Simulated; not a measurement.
An input (PBE, scalar-relativistic without spin-orbit coupling):

Input:
```yaml
crystal:
  lattice:
    - [3.1661232205, 0, 0]
    - [-1.5830616102, 2.8402145644, 0]
    - [0, 0, 5.2933042315]
  atoms:
    - { symbol: Zn, position: [0.6666666667, 0.3333333333, 0.0021529173] }
    - { symbol: Zn, position: [0.3333333333, 0.6666666667, 0.5021529173] }
    - { symbol: O, position: [0.6666666667, 0.3333333333, 0.6230470827] }
    - { symbol: O, position: [0.3333333333, 0.6666666667, 0.1230470827] }
basis: { ecutwfc: 420, ecutrho_ratio: 4, xc_grid: 2, fft_grid_basis: typed }
kpoints: { mp_grid: { grid: [12, 12, 6] } }
hamiltonian:
  xc: pbe
  dispersion: none
  pseudopotentials: { kind: paw }
scf: { occupations: { method: fermi_dirac, width: 0.05 }, convergence: { dr2_threshold: 0.0000000004 } }
relax: { f_tol: 0.005, max_steps: 50 }
output: { forces: true, stress: true }
checkpoint: { write: state.ck, write_every: 1000 }
```

**Question.** Which symmetry and how many k-points will the program report, and about how many plane waves at Γ?

**Answer.** Space group Cmc21 (ITA 36) with 4 operations, k-points 172 of 864, and 937 plane waves at Γ.

**Question.** And the final pressure?

**Answer.** 4.77 GPa (compression positive).

The cells carry an imposed strain or load. No phonon test of stability was made. The cell was made from ZnO in the wurtzite structure (space group P6_3mc, No. 186) by this change: uniaxial strain ε_xx = −3.46 %.
